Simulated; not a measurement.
Substrate model: wurtzite AlN(10-10), 3x2 cell, 3 double layers, lowest double layer fixed; cell 9.3 x 10.0 Å; about 6 Å thick over its heavy atoms, 24 atoms held. Method: PBE-D3(BJ) (plane waves to 420 eV, PAW). Sampling: 1x1x1 k points. The slab states were run without spin polarisation. Results hold for this slab, coverage and mesh. Energies are static: no zero-point or thermal part. Relaxed states are local minima reached from one prepared geometry each.

Two relaxed structures of one slab. First:

```
atom    x (Å)   y (Å)  z (Å)
------  -----  ------  -----
Al(2)   1.517   2.482  6.418
N(3)    1.590   4.355  6.368
Al(14)  1.565   7.395  6.430
N(24)   3.114   1.791  7.255
Al(25)  3.114  -0.040  6.997
Al(26)  4.711   2.482  6.418
N(27)   4.639   4.355  6.367
N(36)   3.114   6.896  7.212
Al(37)  3.115   5.067  7.326
Al(38)  4.663   7.395  6.430
O(a0)   3.122   4.230  8.881
H(a1)   3.099   4.754  9.691
H(a2)   3.115   2.212  8.199
```

Second:

```
atom    x (Å)  y (Å)  z (Å)
------  -----  -----  -----
Al(2)   1.553  2.471  6.438
N(3)    1.576  4.362  6.349
Al(14)  1.523  7.410  6.403
N(24)   3.114  1.884  7.198
Al(25)  3.114  0.143  6.945
Al(26)  4.676  2.471  6.438
N(27)   4.653  4.362  6.349
N(36)   3.114  6.821  7.226
Al(37)  3.114  4.900  7.310
Al(38)  4.705  7.410  6.403
O(a0)   3.114  4.550  9.011
H(a1)   3.114  7.076  8.221
H(a2)   3.114  3.601  9.209
```

### Question
Which bonds form, break or change markedly between them, and what is the energy change?

### Answer
| pair | first (Å) | second (Å) | change |
|---|---|---|---|
| N(24)-H(a2) | 1.03 | 2.64 | breaks |
| N(36)-H(a1) | 3.28 | 1.03 | forms |
| O(a0)-H(a1) | 0.96 | 2.65 | breaks |
| O(a0)-H(a2) | 2.13 | 0.97 | forms |
Energy change -0.32 eV.
